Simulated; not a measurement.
Consider Au in the fcc (Cu type) structure (space group Fm-3m, No. 225).

```
CELL_PARAMETERS angstrom
      0.00000     2.04172     2.04172
      2.04172     0.00000     2.04172
      2.04172     2.04172     0.00000
ATOMIC_POSITIONS crystal
  Au 0.00000 0.00000 0.00000
```

The other end (x = 1) is Cu in the fcc (Cu type) structure (space group Fm-3m, No. 225): 11.32 Å³/atom, gap zero.

The values are results of PBEsol, spin-orbit coupling left out, not measurements.

Base values:

The shortest interatomic distance is 2.887 Å and the band gap is zero.

Perturbation: a fraction x = 0.5 of the Au sites is given to Cu, ordered in a cell of 4 atoms (starting symmetry P4/nmm) and fully relaxed.

Starting cell:

```
CELL_PARAMETERS angstrom
      0.00000    -1.92059    -1.92059
      0.00000    -1.92059     1.92059
     -7.68238     0.00000     0.00000
ATOMIC_POSITIONS crystal
  Au 0.00000 0.00000 0.00000
  Au 0.50000 0.50000 0.75000
  Cu 0.00000 0.00000 0.50000
  Cu 0.50000 0.50000 0.25000
```

Question: Predict the new mixing energy, deviation of the volume from the linear, shortest interatomic distance and band gap.

Answer: The mixing energy is -0.02 eV/atom (to 0.01 eV only: unlike meshes or grids); the deviation of the volume from the linear (Vegard-type) interpolation comes out as +0.2 %; the shortest interatomic distance falls by 0.421 Å, from 2.887 Å to 2.466 Å; the band gap is still zero.

Each cell is one ordered arrangement of few atoms, which overstates ordering effects compared with a random alloy. Stability against distortions was not tested. The final runs are not spin-polarised. Under x(Cu) = 0.5, 4 atoms, P4/nmm the cell changed shape so far that it is another structure.
